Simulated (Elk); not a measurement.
Convergence study of the basis cutoff for Rb (Im-3m, 1 atom in the cell)

```
CELL_PARAMETERS angstrom
     -2.83347     2.83347     2.83347
      2.83347    -2.83347     2.83347
      2.83347     2.83347    -2.83347
ATOMIC_POSITIONS crystal
  Rb 0.00000 0.00000 0.00000
```

Computed with LDA (PW92), all-electron FP-LAPW, Elk's shipped species files, LAPW+lo basis in Elk.

Base settings: xctype = 3; rgkmax = 8; stype = 3; swidth = 0.00367493 Ha; ngridk = 3 3 3; gmaxvr = 16 1/bohr; nxoapwlo = 1.

The second cell is the first with its lattice scaled by 0.98.

The mesh stays at the base's, so the ladder's end is converged at best in this setting alone.

Only quantities that move along the ladder and can be compared are tabulated.

The starting cell has typed, rounded lattice constants, without a prior relaxation at this level. Its lattice was rescaled by up to half a per cent. Values depend on the basis (sphere radii, cutoffs, local orbitals), which need not be converged. Without a gap this mesh is coarse (it stands for a supercell whose shortest vector is 15 Å).

| rgkmax | free energy less the last step's (meV/atom) | energy of the compressed cell less the first (meV/atom) |
|---|---|---|
| 4.73 | 2684.64 | 208.82 |
| 5.06 | 1719.23 | 6.76 |
| 5.37 | 1107.99 | 13.97 |
| 5.66 | 724.23 | -16.61 |
| 5.93 | 465.62 | 13.44 |
| 6.2 | 316.92 | -11.56 |
| 6.69 | 144.23 | -22.82 |
| 7.16 | 63.19 | -13.46 |
| 7.59 | 30.93 | -15.24 |
| 8 | 15.46 | -16.62 |
| 8.39 | 7.56 | -15.48 |
| 8.76 | 3.78 | -15.67 |
| 9.3 | 1.05 | -15.87 |
| 9.8 | -0.33 | -16.01 |
| 11.31 | 0.00 | -15.90 |

Coarsest rgkmax that holds the free energy within 5 meV/atom of the last step, with all finer ones: 8.76; the step before is off by 7.6 meV/atom.

Coarsest rgkmax that holds the energy of the compressed cell less the first within 1 meV/atom of the last step, with all finer ones: 7.59; the step before is off by 2.4 meV/atom.

The energy difference between the two cells stays within 1 meV/atom of the last step's from 7.59 on, the total only from 9.8 on: much of the error is common to both cells and cancels.

Left out of this page: 2 runs of the series failed or unconverged.
